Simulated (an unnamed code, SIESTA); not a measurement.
## Code comparison for a (111) slab of WC (cut from a parent of space group no. 187; 8 atoms in the cell)

Self-consistent single point.

```
WC
1.0
    4.06927     0.00000     0.00000
    0.93552     3.96028     0.00000
    0.00000     0.00000    14.54020
W C
4 4
Direct
  0.41605   0.41605   0.38848
  0.81170   0.81170   0.47770
  0.20734   0.20734   0.56691
  0.60298   0.60298   0.65613
  0.88490   0.55157   0.34387
  0.28054   0.94721   0.43309
  0.67618   0.34285   0.52230
  0.07182   0.73849   0.61152
```

Shared settings, as the unnamed code writes them: kpoints.mp_grid.grid = 5 5 1; magnetization.spin_orbit = true; scf.occupations.method = fermi_dirac; scf.occupations.width = 0.05 eV. Potentials and cutoffs stand in the table.

```json
[
 {"code": "unnamed code", "model": "PBE with spin-orbit coupling, PAW files", "largest force (eV/Å)": "2.874", "cutoff": "default"},
 {"code": "SIESTA", "model": "GGA PBE with spin-orbit coupling, numerical atomic orbitals DZP, PseudoDojo PBE fully relativistic norm-conserving potentials (rewritten from UPF to PSML)", "largest force (eV/Å)": "2.682", "cutoff": "grid 400 Ry"}
]
```

Size of the force on each atom (eV/Å): Sizes of forces hide their directions.

```
code       W1     W2     W3     W4     C5     C6     C7     C8
------  -----  -----  -----  -----  -----  -----  -----  -----
unnamed  1.924  0.912  0.583  2.874  2.147  1.141  1.005  0.855
SIESTA  1.942  0.867  0.792  2.682  2.049  0.994  1.089  0.936
```

On the unnamed code's run: the two faces of this cut differ, and no dipole correction was used.

The spread over the programs that give each value: largest force within 0.192 eV/Å.

SIESTA uses small atom-centred bases, whose incompleteness enters pressures, forces and empty levels differently from a plane-wave cutoff.

The starting cell comes from a database of computed structures (which also holds hypothetical and non-ambient phases and stackings), without a prior relaxation at this level. The slab is cut from that crystal, and its faces are unrelaxed. Its lattice was rescaled in the plane by a random factor within 2.5 % of one.

Keys are those of the unnamed code.
